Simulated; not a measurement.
Some atoms of an NVE trajectory of Li3OCl (antiperovskite; a metastable compound), cell Li81Cl27O27, with the crystal as the starting point [in the run: it stayed crystalline; mean temperature 686 K (target 700 K); density 1.92 g/cm³, volume +5 % from the start crystal's]; time step 1.5 fs, velocity Verlet. Level of theory: PBE (plane waves, PAW). On the run's last frame a denser k-mesh moved the forces by 0.002 eV/Å rms, the static pressure by -0.04 GPa and the free energy by -1 meV/atom, which is about how far such values are converged in k-points alone.

```csv
atom,mass (u),x y z (Å),v (Å/fs),F (eV/Å)
Li48,6.940,5.79403 1.69026 -0.02286,0.006488 -0.009477 -0.000437,0.1885 0.3395 -0.0314
O81,15.999,5.60041 9.89912 5.80879,-0.001816 0.008857 -0.003453,-0.6898 0.3548 0.7238
Li83,6.940,5.29849 9.98703 3.96266,-0.002669 0.000976 -0.008538,0.3112 -0.2892 -0.3338
Li114,6.940,9.61010 3.82961 6.06383,-0.002284 -0.002995 0.001922,-0.1848 0.0296 0.0713
```

Problem. Give their positions one step later.

Solution. x' = x + vΔt + FΔt²/(2m), with 1 eV/(Å·u) = 0.0096485 Å/fs².
| atom | x' y' z' (Å) |
|---|---|
| Li48 | 5.80406 1.67657 -0.02357 |
| O81 | 5.59722 9.91264 5.80410 |
| Li83 | 5.29497 9.98804 3.94933 |
| Li114 | 9.60639 3.82516 6.06683 |
